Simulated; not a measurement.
A structure of diamond-type Si, (110) cell, strained to Si -2.0% (held in plane at the lattice of Si strained by -2 %) off equilibrium:

```yaml
crystal:
  lattice:
    - [3.79166, 0.00000, 0.00000]
    - [0.00000, 5.35800, 0.00000]
    - [0.00000, 0.00000, 3.92321]
  atoms:
    - { symbol: Si, position: [0.00000, 0.00000, 0.00000] }
    - { symbol: Si, position: [0.50000, 0.25000, 0.00000] }
    - { symbol: Si, position: [0.50000, 0.50000, 0.50000] }
    - { symbol: Si, position: [0.00000, 0.75000, 0.50000] }
```

These are PBE (plane waves to 420 eV, PAW) values and carry that method's errors. Spin–orbit coupling is left out. Its k-point mesh 8×6×8, Fermi–Dirac width 0.01 eV.

**Question.** What forces act on the atoms (eV/Å, in the order given), and what is the pressure?

**Answer.** 
```tsv
atom	Fx	Fy	Fz
Si1	0.000	-0.352	0.000
Si2	0.000	0.352	0.000
Si3	0.000	-0.352	0.000
Si4	0.000	0.352	0.000
```

Pressure: 2.60 GPa.
